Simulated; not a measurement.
Structure of amorphous Co36Zr6Ta6 (periodic cell): The frame is taken from the quench, at a set temperature of 300 K (mean kinetic temperature of the stretch 295 K), run with the CHGNet potential and a short-range wall. The volume is set by the preparation, not predicted. It is a model cell: composition and starting density were chosen by hand, and all elements were melted together. The stretch lasted under a few ps.

```xyz
48
Lattice="8.6988 0.0000 0.0000 0.0000 8.6988 0.0000 0.0000 0.0000 8.6988" Properties=species:S:1:pos:R:3 pbc="T T T"
Co     1.4758     5.9440     0.5595
Co     0.5506     7.3874     2.3031
Co     1.6473     1.0860     1.0334
Co     3.2623     6.1901     7.6132
Co     6.9502     5.9895     3.5491
Co     3.7449     5.1275     0.9807
Co     0.0996     1.8174     7.6818
Co     5.1927     7.8779     3.8139
Co     6.7065     8.0715     6.0867
Co     6.4606     1.0633     8.1929
Co     4.1353     5.6439     3.4381
Co     4.6563     4.1350     6.9349
Co     0.9352     3.2953     1.2697
Co     7.4849     8.2575     3.7883
Co     5.0069     6.3614     5.6301
Co     6.7343     7.4409     1.5869
Co     2.2801     8.3606     7.6609
Co     7.4530     3.0990     0.8016
Co     2.8494     5.3338     5.5843
Co     4.8488     7.9495     7.7494
Co     7.6484     1.7309     5.4273
Co     5.1162     3.1834     0.2311
Co     0.5069     8.5633     5.9949
Co     7.9895     5.4076     1.4416
Co     0.5369     6.5989     4.5712
Co     1.9649     1.6573     5.9412
Co     4.0150     1.2457     0.1071
Co     6.8218     3.3115     6.9312
Co     7.4299     5.8482     6.0235
Co     8.1449     3.6469     3.1511
Co     8.0868     0.7620     1.1953
Co     8.6154     4.6192     8.0038
Co     5.9001     4.3303     2.0817
Co     1.1210     6.1293     6.8134
Co     3.6675     1.0065     3.7617
Co     3.2761     3.0322     4.6182
Zr     6.0837     1.4810     2.6840
Zr     4.8497     1.3314     6.1023
Zr     3.5775     7.7712     1.6139
Zr     0.8678     1.3711     3.5940
Zr     2.5719     3.3038     7.7919
Zr     5.9500     4.0096     4.6801
Ta     1.6872     5.1429     2.9547
Ta     3.5288     2.9259     2.1558
Ta     8.4821     7.6518     8.3272
Ta     2.9540     7.7220     5.1231
Ta     5.9839     5.8330     8.1994
Ta     0.5002     3.6841     5.5456
```

Level of theory: PBE, scalar-relativistic without spin-orbit coupling (plane waves to 420 eV, PAW). Sampling: one k-point at (1/4, 1/4, 1/4); Fermi-Dirac width 0.1 eV; collinear spin, started from moments on atoms; no Hubbard U, moments started parallel, and no other order was tried (at the end a net moment of 37.1 μB, with unpaired spins of both signs, a broken-symmetry state; no other order was tried). One k-point is coarse where levels lie close to the Fermi energy, as here: forces can move by some tenths of an eV/Å on a denser mesh.

Q: What static pressure (without the ions' kinetic part) does the frame have on this sampling and cutoff?

A: -4.21 GPa

Q: Give the forces on the atoms.

A: 
```json
[
 {"atom": "Co1", "Fx": "0.79", "Fy": "-0.03", "Fz": "-0.34"},
 {"atom": "Co2", "Fx": "-0.34", "Fy": "0.50", "Fz": "-0.33"},
 {"atom": "Co3", "Fx": "1.07", "Fy": "-0.38", "Fz": "-0.71"},
 {"atom": "Co4", "Fx": "1.20", "Fy": "0.30", "Fz": "0.70"},
 {"atom": "Co5", "Fx": "0.26", "Fy": "0.45", "Fz": "0.27"},
 {"atom": "Co6", "Fx": "0.15", "Fy": "0.02", "Fz": "0.24"},
 {"atom": "Co7", "Fx": "0.20", "Fy": "0.03", "Fz": "0.21"},
 {"atom": "Co8", "Fx": "0.19", "Fy": "-0.52", "Fz": "-0.11"},
 {"atom": "Co9", "Fx": "0.37", "Fy": "0.15", "Fz": "0.13"},
 {"atom": "Co10", "Fx": "0.08", "Fy": "0.00", "Fz": "0.16"},
 {"atom": "Co11", "Fx": "0.18", "Fy": "-0.17", "Fz": "-0.31"},
 {"atom": "Co12", "Fx": "-0.61", "Fy": "1.14", "Fz": "-1.18"},
 {"atom": "Co13", "Fx": "0.71", "Fy": "0.39", "Fz": "0.03"},
 {"atom": "Co14", "Fx": "0.90", "Fy": "0.74", "Fz": "0.59"},
 {"atom": "Co15", "Fx": "0.72", "Fy": "-0.08", "Fz": "0.77"},
 {"atom": "Co16", "Fx": "-0.72", "Fy": "0.22", "Fz": "-0.18"},
 {"atom": "Co17", "Fx": "0.03", "Fy": "0.65", "Fz": "0.23"},
 {"atom": "Co18", "Fx": "-0.92", "Fy": "-0.49", "Fz": "-0.82"},
 {"atom": "Co19", "Fx": "-0.13", "Fy": "-1.87", "Fz": "-1.70"},
 {"atom": "Co20", "Fx": "-0.11", "Fy": "0.14", "Fz": "-0.05"},
 {"atom": "Co21", "Fx": "-0.41", "Fy": "-0.64", "Fz": "-0.43"},
 {"atom": "Co22", "Fx": "1.20", "Fy": "-0.56", "Fz": "-0.44"},
 {"atom": "Co23", "Fx": "-0.83", "Fy": "-0.62", "Fz": "-0.10"},
 {"atom": "Co24", "Fx": "0.14", "Fy": "0.15", "Fz": "0.12"},
 {"atom": "Co25", "Fx": "-0.12", "Fy": "0.07", "Fz": "0.10"},
 {"atom": "Co26", "Fx": "0.17", "Fy": "-0.50", "Fz": "-0.10"},
 {"atom": "Co27", "Fx": "-0.41", "Fy": "-0.74", "Fz": "0.32"},
 {"atom": "Co28", "Fx": "0.76", "Fy": "-0.06", "Fz": "1.59"},
 {"atom": "Co29", "Fx": "0.53", "Fy": "-0.32", "Fz": "0.69"},
 {"atom": "Co30", "Fx": "-0.15", "Fy": "0.12", "Fz": "0.57"},
 {"atom": "Co31", "Fx": "0.21", "Fy": "0.34", "Fz": "0.89"},
 {"atom": "Co32", "Fx": "-0.57", "Fy": "-0.44", "Fz": "-0.42"},
 {"atom": "Co33", "Fx": "-0.41", "Fy": "0.74", "Fz": "-0.07"},
 {"atom": "Co34", "Fx": "-0.46", "Fy": "0.41", "Fz": "-0.37"},
 {"atom": "Co35", "Fx": "-0.35", "Fy": "-0.57", "Fz": "-0.17"},
 {"atom": "Co36", "Fx": "-0.38", "Fy": "1.98", "Fz": "0.60"},
 {"atom": "Zr37", "Fx": "0.32", "Fy": "-0.13", "Fz": "-0.37"},
 {"atom": "Zr38", "Fx": "-0.10", "Fy": "0.40", "Fz": "-0.08"},
 {"atom": "Zr39", "Fx": "-0.09", "Fy": "-0.20", "Fz": "0.37"},
 {"atom": "Zr40", "Fx": "0.35", "Fy": "-0.41", "Fz": "-0.85"},
 {"atom": "Zr41", "Fx": "-0.94", "Fy": "0.10", "Fz": "0.52"},
 {"atom": "Zr42", "Fx": "-0.67", "Fy": "-0.53", "Fz": "-0.16"},
 {"atom": "Ta43", "Fx": "0.45", "Fy": "-0.33", "Fz": "0.44"},
 {"atom": "Ta44", "Fx": "-0.88", "Fy": "0.07", "Fz": "-0.07"},
 {"atom": "Ta45", "Fx": "-0.43", "Fy": "0.06", "Fz": "-0.33"},
 {"atom": "Ta46", "Fx": "-1.04", "Fy": "-0.12", "Fz": "-0.14"},
 {"atom": "Ta47", "Fx": "0.37", "Fy": "-0.66", "Fz": "0.58"},
 {"atom": "Ta48", "Fx": "-0.28", "Fy": "1.22", "Fz": "-0.30"}
]
```
(forces in eV/Å)
